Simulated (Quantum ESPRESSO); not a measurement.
A self-consistent single point of K2S (Fm-3m, 3 atoms in the cell) with Quantum ESPRESSO.

Level of theory: PBE, GBRV 1.5 ultrasoft (PBE) pseudopotentials (plane waves; Quantum ESPRESSO 7.5).

The change in words: lattice scaled by 0.98. Reference geometry:
```
CELL_PARAMETERS angstrom
      0.00000     3.73649     3.73649
      3.73649     0.00000     3.73649
      3.73649     3.73649     0.00000
ATOMIC_POSITIONS crystal
  K  0.25000 0.25000 0.25000
  K  0.75000 0.75000 0.75000
  S  0.00000 0.00000 0.00000
```

Reference input (self-consistent single point, DFT, PBE, plane waves, GBRV 1.5 ultrasoft (PBE) pseudopotentials): ecutwfc = 40 Ry; ecutrho = 200 Ry; occupations = smearing; smearing = fermi-dirac; degauss = 0.0036749 Ry; potentials = {K: k_pbe_v1.4.uspp.F.UPF, S: s_pbe_v1.4.uspp.F.UPF}; K_POINTS = automatic 6 6 6 0 0 0; conv_thr = 1e-09 Ry; mixing_beta = 0.3. This run's input differs from it in these lines:

```diff
@@ -26,8 +26,8 @@
 CELL_PARAMETERS bohr
-   0.0000000000     7.0609465469     7.0609465469
-   7.0609465469     0.0000000000     7.0609465469
-   7.0609465469     7.0609465469     0.0000000000
+   0.0000000000     6.9197273136     6.9197273136
+   6.9197273136     0.0000000000     6.9197273136
+   6.9197273136     6.9197273136     0.0000000000
 ATOMIC_POSITIONS bohr
-K     3.5304732734    3.5304732734    3.5304732734
-K    10.5914198203   10.5914198203   10.5914198203
+K     3.4598636568    3.4598636568    3.4598636568
+K    10.3795909703   10.3795909703   10.3795909703
 S     0.0000000000    0.0000000000    0.0000000000
```

Log, with long lists cut:

```
     Self-consistent Calculation

     iteration #  1     ecut=    40.00 Ry     beta= 0.30

     total energy              =    -138.23096609 Ry
     estimated scf accuracy    <       0.55591079 Ry

     iteration #  2     ecut=    40.00 Ry     beta= 0.30

     total energy              =    -138.28109006 Ry
     estimated scf accuracy    <       0.08924098 Ry

     iteration #  3     ecut=    40.00 Ry     beta= 0.30

     total energy              =    -138.30536838 Ry
     estimated scf accuracy    <       0.01862492 Ry

   [... 10 blocks of this kind left out ...]

     iteration # 14     ecut=    40.00 Ry     beta= 0.30

     total energy              =    -138.30994536 Ry
     estimated scf accuracy    <          4.0E-09 Ry

     iteration # 15     ecut=    40.00 Ry     beta= 0.30
     End of self-consistent calculation

     the Fermi energy is     4.1793 ev

!    total energy              =    -138.30994536 Ry
     estimated scf accuracy    <          7.6E-10 Ry
     smearing contrib. (-TS)   =      -0.00000000 Ry
     internal energy E=F+TS    =    -138.30994536 Ry

     convergence has been achieved in  15 iterations

     Forces acting on atoms (cartesian axes, Ry/au):

     atom    1 type  1   force =     0.00000000    0.00000000    0.00000000
   [... zero for the other atoms too ...]

     Total force =     0.000000     Total SCF correction =     0.000000

          total   stress  (Ry/bohr**3)                   (kbar)     P=        3.49
   0.00002372   0.00000000  -0.00000000            3.49        0.00       -0.00
   0.00000000   0.00002372   0.00000000            0.00        3.49        0.00
   0.00000000   0.00000000   0.00002372            0.00        0.00        3.49

   JOB DONE.
```

The run converged in 15 iterations. Against the reference run the free energy rises by 6.6 meV/atom, the pressure goes from -0.84 to 0.35 GPa and the gap on the mesh goes from 2.310 to 2.464 eV. The two pressures don't fit the energies: on average they are negative over this compression, which should lower the energy, yet it rises. At these cutoffs the basis is incomplete and the computed stress carries an offset about as large as the pressures themselves, so their signs don't show on which side of equilibrium a cell lies. The offset largely cancels in the change of pressure.

The starting cell has typed, rounded lattice constants, without a prior relaxation at this level. Its lattice was rescaled by a random factor within 2.5 % of one. For this run, on top of that: lattice scaled by 0.98.
